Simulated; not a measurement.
A calculation on PbI2 (P6₃mc, No. 186) returned lattice constant a 4.674 Å, lattice parameter c 15.630 Å, cohesive energy 2.53 eV/atom.

Q: Which level of theory produced these numbers?
(A) LDA
(B) PBEsol
(C) PBE-D3(BJ)
(D) PBE

A: D, PBE

The others give: PBE-D3(BJ) 4.556 Å, 14.012 Å, 2.81 eV/atom; LDA 4.465 Å, 13.641 Å, 3.10 eV/atom; PBEsol 4.540 Å, 14.197 Å, 2.78 eV/atom.

Unless a cell is named, each level is at its own relaxed cell (LDA 39.25, PBE 49.28, PBE-D3(BJ) 41.98, PBEsol 42.24 Å³/atom).

Caveats: LDA has no dispersion term either, though it tends to give short spacings of layers, chains or molecules (LDA); for a layered or molecular solid the relaxed cell lies over 5 % above the published volume, where the minimum can be shallow (PBE); the cell comes from a level without a dispersion term, which matters for the spacing of layers, chains or molecules (PBEsol, PBE). The program's density-functional and Hartree–Fock values are scalar-relativistic unless marked +SOC, with PAW data made under PBE.
